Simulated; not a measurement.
This concerns the energy of one form of HfO2 over another. The value is E(A) − E(B), in meV per atom.

A: HfO2 (Pbca), 24 atoms in the cell; this is a cell whose start was taken from, or built on, an entry of a structure database, and that this text hasn't matched to a measured one, k-point mesh 7×7×4 on the run's own vectors.
```
HfO2
1.0
   -5.10506     0.00000     0.00000
    0.00000     0.00000    -5.26835
    0.00000   -10.09322     0.00000
Hf O
8 16
Direct
  0.24608   0.53558   0.88432
  0.75392   0.46442   0.11568
  0.25392   0.03558   0.11568
  0.74608   0.96442   0.88432
  0.74608   0.46442   0.61568
  0.25392   0.53558   0.38432
  0.75392   0.96442   0.38432
  0.24608   0.03558   0.61568
  0.00246   0.73853   0.52250
  0.99754   0.26147   0.47750
  0.49754   0.23853   0.47750
  0.50246   0.76147   0.52250
  0.50246   0.26147   0.97750
  0.49754   0.73853   0.02250
  0.99754   0.76147   0.02250
  0.00246   0.23853   0.97750
  0.37527   0.37285   0.71093
  0.62473   0.62715   0.28907
  0.12473   0.87285   0.28907
  0.87527   0.12715   0.71093
  0.87527   0.62715   0.78907
  0.12473   0.37285   0.21093
  0.62473   0.12715   0.21093
  0.37527   0.87285   0.78907
```

B: HfO2 (Pca2₁), 12 atoms in the cell, k-point mesh 8×8×8 on the run's own vectors.
```xyz
12
Lattice="0.0000 5.0691 0.0000 0.0000 0.0000 5.1011 5.2936 0.0000 0.0000" Properties=species:S:1:pos:R:3 pbc="T T T"
Hf     0.1726     1.3499     1.2243
Hf     5.1210     3.7192     3.7749
Hf     2.4742     1.3499     3.7749
Hf     2.8194     3.7192     1.2243
O      1.9343     0.3427     1.9545
O      3.3592     4.7263     4.5051
O      0.7125     0.3427     4.5051
O      4.5811     4.7263     1.9545
O      3.8602     2.3459     2.4988
O      1.4333     2.7231     5.0493
O      4.0801     2.3459     5.0493
O      1.2134     2.7231     2.4988
```

Computed with an electronic-structure code (plane waves, PAW), the program's default PAW set, cutoff 420 eV, 500 eV for r2SCAN. The structures are at rest with PBE; other levels are single points on them. HSE06 runs on coarser k-point meshes, mended by the PBE difference between the two meshes. Neutral cells; Fermi-Dirac smearing of at most 0.05 eV in the solids, energies taken to zero width. The lattices are those relaxed with PBE, so at other levels the solids can be strained, which adds to the spread. Larger cells are relaxed from a start prepared with the learned potential CHGNet, on a coarser mesh till forces fall under 0.03 eV/Å, which some starts already meet. A dispersion term (D3(BJ), or D4 for r2SCAN) was computed beside these levels and is taken off wherever the name lacks it. Static lattices, no vibrational contributions. The structures are the rest points that the relaxations reached, not proven lowest. Spin-orbit coupling is left out.

Problem. Predict the value from r2SCAN.

Solution. -5 meV/atom for A less B, so HfO2 (Pbca) (A) lies lower.

Problem. List the value at the remaining levels and say how far they part.

Solution. 
```json
[
 {"Level": "HSE06", "value (meV/atom)": "-5", "less r2SCAN": "0"}
]
```

The levels shown span only 0 meV/atom, too little to tell them apart.

The program is a code for electronic structure.
